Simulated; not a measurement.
Cell and atoms of molten Si8Al22O49: The frame is taken from the liquid, at a set temperature of 3400 K (mean kinetic temperature of the stretch 3430 K), run with the CHGNet potential and a short-range wall. O atoms were pushed apart under 1.9 Å during the dynamics, to hinder bonds among them. The volume is set by the preparation, not predicted. It is a model cell: composition and starting density were chosen by hand, and all elements were melted together. The stretch lasted under a few ps.

```xyz
79
Lattice="9.8606 0.0000 0.0000 0.0000 9.8606 0.0000 0.0000 0.0000 9.8606" Properties=species:S:1:pos:R:3 pbc="T T T"
Si     3.8798     4.7997     7.8706
Si     6.6543     4.2350     7.9751
Si     2.0725     3.6670     0.5760
Si     3.4036     2.0104     6.8102
Si     6.1464     9.1651     7.4896
Si     0.6118     0.9414     8.2570
Si     8.5185     2.6987     3.3913
Si     3.1228     1.1263     4.0929
Al     3.6961     7.6894     8.3157
Al     1.1381     2.9512     5.1998
Al     0.3098     7.6118     2.5329
Al     6.0198     7.4058     1.6378
Al     8.2223     5.1138     5.8531
Al     1.8595     9.4212     1.1845
Al     8.7799     2.7083     9.0821
Al     1.2987     5.7783     5.0470
Al     6.8458     4.2800     1.4611
Al     6.3277     7.8420     4.8080
Al     3.8411     2.8986     2.7748
Al     4.3163     0.4534     9.6253
Al     7.4026     0.5390     0.4736
Al     1.0535     5.9521     8.2505
Al     9.3585     8.2370     6.9104
Al     2.1670     9.1192     5.8297
Al     6.1866     0.6525     3.3859
Al     9.2153     0.2015     4.1417
Al     7.9795     6.8706     9.5396
Al     7.8087     1.5097     6.5026
Al     2.8836     6.2345     1.9207
Al     9.8305     4.8400     1.3462
O      1.8994     4.8515     1.5570
O      0.9307     9.4617     7.2524
O      0.3946     7.5417     5.4478
O      2.3227     9.5221     3.8566
O      2.7085     3.5122     3.9206
O      7.5543     1.4152     2.4237
O      9.4969     6.9767     8.3183
O      9.3965     9.0596     2.7954
O      1.7173     7.8449     1.4637
O      5.7158     0.5888     0.6287
O      0.1386     1.8173     3.8965
O      2.8095     2.3373     1.2042
O      6.3375     0.9232     7.3147
O      7.2152     6.5260     4.8507
O      5.2950     4.1710     8.6750
O      1.8136     6.3231     3.3328
O      5.5835     8.5130     5.9346
O      1.9826     6.1768     6.6466
O      1.4686     1.0080     9.7126
O      9.6761     6.4383     1.0462
O      4.1597     1.4527     5.4408
O      2.9443     6.3884     9.2029
O      0.2437     2.4443     7.7639
O      6.5982     4.4483     6.3292
O      4.1783     5.8493     6.8491
O      1.6290     1.3352     5.8663
O      2.8727     4.0936     9.1590
O      8.8105     1.1440     9.2641
O      0.3668     3.6371     0.0371
O      7.7344     2.9262     4.6498
O      4.3324     6.9546     2.0969
O      5.3630     4.4653     2.3557
O      7.7042     5.4374     8.3970
O      7.6075     9.5945     4.7234
O      7.6629     8.5987     7.9097
O      7.4584     3.2375     0.2994
O      7.4429     8.3103     0.3801
O      3.6907     1.2637     8.1404
O      6.7997     6.0814     0.9279
O      4.3092     1.1540     2.9063
O      3.4348     8.9664     0.4914
O      6.3090     8.8022     2.8963
O      0.0181     4.5928     5.4335
O      9.0892     0.4560     6.1163
O      2.8548     3.7767     6.6428
O      3.1384     8.2068     6.7974
O      8.9516     4.0157     2.6154
O      7.4828     2.7404     7.9594
O      5.2174     8.5300     8.4260
```

Computed with PBE, scalar-relativistic without spin-orbit coupling (plane waves to 420 eV, PAW). Sampling: the zone centre alone; Fermi-Dirac width 0.1 eV; no spin polarisation.

Q: What static pressure (without the ions' kinetic part) does the frame have on this sampling and cutoff?

A: 1.39 GPa

Q: List the forces that the calculation returns.

A: 
```
atom     Fx     Fy     Fz
----  -----  -----  -----
Si1   -2.54  -3.41   4.12
Si2    4.34  -0.17  -3.45
Si3    0.85  -4.75  -3.85
Si4   -2.32   2.46  -2.00
Si5    5.77   1.18  -8.24
Si6   -0.17  -0.93   1.82
Si7    1.88  -3.65  -3.20
Si8   -0.81  -2.22   2.42
Al9   -0.37  -0.77  -0.61
Al10   0.54  -0.34  -0.17
Al11   2.06  -2.94  -1.24
Al12  -1.42   2.96   0.99
Al13  -4.89   1.30  -1.57
Al14   2.09   3.49  -3.24
Al15   0.83   6.18   0.02
Al16   1.01   4.23   0.11
Al17  -2.60   2.27  -0.01
Al18   3.39   0.99  -6.80
Al19   2.10   4.06  -4.15
Al20  -1.51  -1.01  -0.62
Al21   1.15  -2.11   0.06
Al22   3.57   1.73  -0.94
Al23  -0.99   1.14   0.73
Al24  -2.45  -0.39  -0.28
Al25   1.40  -2.69  -0.64
Al26  -0.99  -0.73   2.53
Al27   1.12  -0.89  -1.22
Al28  -2.18   1.10   0.63
Al29  -1.10   2.90  -0.57
Al30   0.86  -1.84   0.53
O31   -1.44   0.11   0.92
O32   -0.23  -0.51   3.21
O33   -0.71   1.02  -0.41
O34    0.78   1.43   2.05
O35   -1.95  -1.98   1.55
O36    1.30   1.72   0.82
O37    1.51   0.36  -0.50
O38    0.85   0.40  -0.89
O39   -1.97  -2.67   1.71
O40    1.19   1.49   0.25
O41   -1.46   2.19  -0.99
O42    0.96   1.83   2.22
O43   -0.82  -1.84  -0.71
O44    4.53  -4.55   0.66
O45   -4.69   0.16   0.57
O46   -2.82   0.19   3.91
O47   -3.23   4.44   7.38
O48   -3.00  -2.43   1.52
O49   -1.19  -2.79  -0.61
O50   -2.44   1.76   0.47
O51   -0.37  -0.38  -0.73
O52   -1.59   0.33  -0.43
O53    0.47   0.09  -1.35
O54    1.20   0.07   0.97
O55    2.85   3.43  -1.33
O56    4.08   1.43  -0.30
O57    0.44  -0.37  -2.29
O58   -0.16  -7.95   1.92
O59    0.65   1.36   1.81
O60   -2.22  -0.39   4.54
O61    3.39   0.78  -0.18
O62   -1.53  -3.94   0.71
O63    0.00  -0.47   0.10
O64   -2.87   1.44  -1.49
O65    1.23  -0.65  -2.80
O66    0.93   0.19   1.45
O67   -1.18   3.41   2.93
O68    0.24  -0.01   0.71
O69    1.72  -3.05  -0.06
O70    1.66   0.54   1.42
O71    0.57   2.68  -1.94
O72   -1.62  -2.12   0.48
O73    0.94  -1.70  -0.56
O74    0.79   0.17  -0.56
O75    1.80  -4.80   0.96
O76    0.23   1.72  -0.20
O77   -0.54   0.89  -0.88
O78    0.32   1.75  -3.22
O79   -5.20  -1.96   6.05
```
(forces in eV/Å)
